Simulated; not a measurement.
Structures of equal composition on the (111)B surface of zinc-blende GaAs (As plane on top): 2x2 Mg adatom at H3; 2x2 Mg adatom at T4. The slabs share one bottom face, and each structure is named by its start. These are constructed structures in small cells; real faces may alloy, dewet or reconstruct in larger ones, and not all known structures of the face are among them. Slabs of about 14 Å, Fermi-Dirac smearing of 0.025 eV. Bottom of the slabs: H caps. Relaxed from the named starts with such symmetry as they have, on meshes of like density; energies extrapolated to zero smearing; spin only where a row says so; no spin-orbit coupling, no U. Brackets mark spin-polarised runs, whose order is one that fits the cell. Where a second, spin-polarised start was run, the lower counts.

Level of theory: PBE (plane waves to 420 eV, PAW).

Rank these by energy per 1x1 cell (lowest first), as PBE gives it.

2x2 Mg adatom at H3 (0.000 eV [spin, 0.6 μB a cell], no gap on the mesh), 2x2 Mg adatom at T4 (0.019 eV [spin start, no net moment], no gap on the mesh)
